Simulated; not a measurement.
Starting geometry of a relaxation of a model of amorphous Ga24O39In2, as a machine-learned potential (CHGNet) left it. It is a model cell: composition and starting density were chosen by hand, and all elements were melted together.

```
Ga24In2O39
1.0
    9.34301     0.00000     0.00000
    0.00000     9.34301     0.00000
    0.00000     0.00000     9.34301
Ga O In
24 39 2
Direct
  0.70539   0.70217   0.16596
  0.97681   0.65560   0.97671
  0.62198   0.51297   0.37701
  0.83381   0.67301   0.66955
  0.13366   0.36052   0.95572
  0.47603   0.92111   0.02142
  0.37370   0.30738   0.51289
  0.68831   0.89399   0.42731
  0.74362   0.38065   0.07756
  0.76171   0.05374   0.14193
  0.97713   0.41525   0.25923
  0.52565   0.57600   0.88951
  0.50698   0.16403   0.81147
  0.08242   0.99933   0.03696
  0.20929   0.65810   0.54615
  0.08220   0.75780   0.24963
  0.16896   0.09212   0.69383
  0.31948   0.48126   0.22585
  0.33317   0.18824   0.13790
  0.23376   0.75572   0.86983
  0.66397   0.37371   0.68762
  0.32931   0.94538   0.38998
  0.51517   0.81839   0.67567
  0.99863   0.07585   0.41651
  0.77312   0.42596   0.27539
  0.52469   0.38572   0.82977
  0.60498   0.64360   0.71568
  0.94864   0.40880   0.05110
  0.90558   0.68842   0.16001
  0.87736   0.76012   0.84274
  0.56800   0.94464   0.82246
  0.13744   0.18460   0.08346
  0.12774   0.57124   0.87653
  0.16978   0.95678   0.84393
  0.67329   0.56198   0.02514
  0.70614   0.70187   0.36750
  0.13044   0.54383   0.26159
  0.31777   0.75178   0.68356
  0.49984   0.90995   0.49353
  0.97359   0.06196   0.62015
  0.10339   0.27354   0.77947
  0.03834   0.95776   0.25467
  0.31226   0.39292   0.04722
  0.78522   0.04482   0.34373
  0.37356   0.99376   0.20434
  0.56314   0.38666   0.51491
  0.23582   0.76767   0.38260
  0.65957   0.20983   0.07947
  0.20245   0.06377   0.48344
  0.88848   0.02879   0.99046
  0.41397   0.72898   0.96456
  0.00289   0.28415   0.40597
  0.76089   0.85136   0.60465
  0.83160   0.46932   0.68617
  0.64570   0.88570   0.12331
  0.01179   0.63269   0.56274
  0.47979   0.58329   0.26176
  0.25017   0.46072   0.55217
  0.41041   0.10616   0.97092
  0.36732   0.17548   0.66421
  0.13343   0.79596   0.05103
  0.68878   0.18111   0.72791
  0.35707   0.29672   0.31262
  0.03188   0.39896   0.60609
  0.81824   0.99315   0.77574
```

Method: PBE, scalar-relativistic without spin-orbit coupling (plane waves to 420 eV, PAW). Sampling: the zone centre alone; Fermi-Dirac width 0.02 eV; no spin polarisation. The cell may change its volume and shape.

Cut-offs for bonds: Ga-Ga 2.68 Å, Ga-O 2.36 Å, Ga-In 2.90 Å, O-O 1.58 Å, O-In 2.50 Å, In-In 3.12 Å. Two cations that share two anions don't count as bonded, nor two that share one unless they lie closer than Ga-Ga 2.61 Å, Ga-In 2.82 Å, In-In 3.04 Å.

**Question.** What does the relaxation do?

**Answer.** The energy falls by 9 meV/atom in 16 steps, and the largest force component goes from 0.25 to 0.028 eV/Å. The run converged. The volume changes by +2.2 %, to 833.7 Å³ (the energy change holds a step of up to some meV/atom where a fresh plane-wave basis is taken at the new cell). Stress components of up to 0.1 GPa stay. Mean coordination at one set of cut-offs (metal atoms count anions alone where O, N, F or Cl are present): Ga 4.42 to 4.42, O 3.00 to 2.97, In 5.50 to 5.00.

**Question.** Which 12 atoms move most, and how (Å, apart from the cell's own change and a common shift)?

**Answer.** 
```
atom     dx     dy     dz
----  -----  -----  -----
O31   -0.24  -0.03  -0.04
O48    0.15   0.07  -0.16
O59    0.16   0.10   0.13
Ga24   0.19   0.05   0.07
O44   -0.16  -0.06  -0.10
O40    0.11   0.15   0.04
O57   -0.18  -0.06   0.02
Ga23  -0.17  -0.01   0.00
O36   -0.16  -0.02  -0.06
O45   -0.11  -0.13  -0.03
Ga11  -0.06   0.16  -0.01
O53    0.15   0.04  -0.07
```
